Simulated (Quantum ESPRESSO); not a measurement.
Output of a Quantum ESPRESSO run (abridged):

```
     Message from routine setup:
     using ibrav=0 with symmetry is DISCOURAGED, use correct ibrav instead
     G-vector sticks info
     --------------------
     sticks:   dense  smooth     PW     G-vecs:    dense   smooth      PW
     Sum         749     501    173                12437     6829    1359

     bravais-lattice index     =            0
     lattice parameter (alat)  =       8.1108  a.u.
     unit-cell volume          =     305.2220 (a.u.)^3
     number of atoms/cell      =            2
     number of atomic types    =            1
     number of electrons       =        10.00
     number of Kohn-Sham states=            9
     kinetic-energy cutoff     =      30.0000  Ry
     charge density cutoff     =     180.0000  Ry
     scf convergence threshold =      1.0E-10
     mixing beta               =       0.4000
     number of iterations used =            8  plain     mixing
     Exchange-correlation= PBE
                           (   1   4   3   4   0   0   0)

     crystal axes: (cart. coord. in units of alat)
               a(1) = (   0.437416   0.252542   0.863070 )
               a(2) = (  -0.437416   0.252542   0.863070 )
               a(3) = (   0.000000  -0.505084   0.863070 )

     reciprocal axes: (cart. coord. in units 2 pi/alat)
               b(1) = (  1.143077  0.659956  0.386218 )
               b(2) = ( -1.143077  0.659956  0.386218 )
               b(3) = (  0.000000 -1.319911  0.386218 )

     ./As.pbe-n-rrkjus_psl.1.0.0.UPF
     Pseudo is Ultrasoft + core correction, Zval =  5.0
     Using radial grid of 1209 points,  4 beta functions with:
     Q(r) pseudized with 0 coefficients

     atomic species   valence    mass     pseudopotential
     As                5.00    74.92160     As( 1.00)

     12 Sym. Ops., with inversion, found

   Cartesian axes

     site n.     atom                  positions (alat units)
         1        As     tau(   1) = (   0.0000000  -0.0000000   0.5810964  )
         2        As     tau(   2) = (   0.0000000  -0.0000000   2.0081135  )

     number of k points=   146  Fermi-Dirac smearing, width (Ry)=  0.0073

     Number of k-points >= 100: set verbosity='high' to print them.

     Dense  grid:    12437 G-vectors     FFT dimensions: (  36,  36,  36)

     Smooth grid:     6829 G-vectors     FFT dimensions: (  30,  30,  30)

     Initial potential from superposition of free atoms

     starting charge       9.9995, renormalised to      10.0000

     Self-consistent Calculation

     iteration #  1     ecut=    30.00 Ry     beta= 0.40
     Davidson diagonalization with overlap
     ethr =  1.00E-02,  avg # of iterations =  5.1

     Threshold (ethr) on eigenvalues was too large:
     Diagonalizing with lowered threshold

     Davidson diagonalization with overlap
     ethr =  1.23E-04,  avg # of iterations =  2.8

     total energy              =     -40.90470217 Ry
     estimated scf accuracy    <       0.01219980 Ry

     iteration #  2     ecut=    30.00 Ry     beta= 0.40
     Davidson diagonalization with overlap
     ethr =  1.22E-04,  avg # of iterations =  1.0

     total energy              =     -40.90447039 Ry
     estimated scf accuracy    <       0.00409951 Ry

     iteration #  3     ecut=    30.00 Ry     beta= 0.40
     Davidson diagonalization with overlap
     ethr =  4.10E-05,  avg # of iterations =  1.1

     total energy              =     -40.90454968 Ry
     estimated scf accuracy    <       0.00001754 Ry

   [... 3 blocks of this kind left out ...]

     iteration #  7     ecut=    30.00 Ry     beta= 0.40
     Davidson diagonalization with overlap
     ethr =  1.10E-10,  avg # of iterations =  1.0

     total energy              =     -40.90455377 Ry
     estimated scf accuracy    <          1.1E-09 Ry

     iteration #  8     ecut=    30.00 Ry     beta= 0.40
     Davidson diagonalization with overlap
     ethr =  1.06E-11,  avg # of iterations =  2.0

     End of self-consistent calculation

     Number of k-points >= 100: set verbosity='high' to print the bands.

     the Fermi energy is     7.1789 ev

!    total energy              =     -40.90455377 Ry
     estimated scf accuracy    <          9.6E-11 Ry
     smearing contrib. (-TS)   =      -0.00064770 Ry
     internal energy E=F+TS    =     -40.90390607 Ry

     The total energy is F=E-TS. E is the sum of the following terms:
     one-electron contribution =       6.45443582 Ry
     hartree contribution      =       1.60069972 Ry
     xc contribution           =     -22.91421844 Ry
     ewald contribution        =     -26.04482317 Ry

     convergence has been achieved in   8 iterations

     Forces acting on atoms (cartesian axes, Ry/au):

     atom    1 type  1   force =     0.00000000    0.00000000    0.01114998
     atom    2 type  1   force =     0.00000000    0.00000000   -0.01114998

     Total force =     0.015768     Total SCF correction =     0.000006

          total   stress  (Ry/bohr**3)                   (kbar)     P=       18.59
   0.00014399   0.00000000   0.00000000           21.18        0.00        0.00
   0.00000000   0.00014399   0.00000000            0.00       21.18        0.00
  -0.00000000   0.00000000   0.00009105           -0.00        0.00       13.39

   JOB DONE.
```

Q: Reconstruct the input of this run.

A: Other spellings and defaults could give the same log, and not every line can be read from it. The input that was run (DFT, PBE, plane waves, PSlibrary ultrasoft (PBE) pseudopotentials):

```fortran
&CONTROL
 calculation = 'scf'
 prefix = 'scf'
 outdir = './tmp/'
 pseudo_dir = './'
 tprnfor = .true.
 tstress = .true.
/
&SYSTEM
 ibrav = 0
 nat = 2
 ntyp = 1
 ecutwfc = 30
 ecutrho = 180
 occupations = 'smearing'
 smearing = 'fd'
 degauss = 0.0073499
/
&ELECTRONS
 conv_thr = 1e-10
 mixing_beta = 0.4
/
ATOMIC_SPECIES
As    74.9216  As.pbe-n-rrkjus_psl.1.0.0.UPF
ATOMIC_POSITIONS {crystal}
As    0.224430000    0.224430000    0.224430000
As    0.775570000    0.775570000    0.775570000
K_POINTS {automatic}
11 11 11  0 0 0
CELL_PARAMETERS {angstrom}
   1.877409854     1.083923084     3.704337000
  -1.877409854     1.083923084     3.704337000
   0.000000000    -2.167846169     3.704337000
```

The starting cell comes from a database of computed structures (which also holds hypothetical and non-ambient phases and stackings), without a prior relaxation at this level.
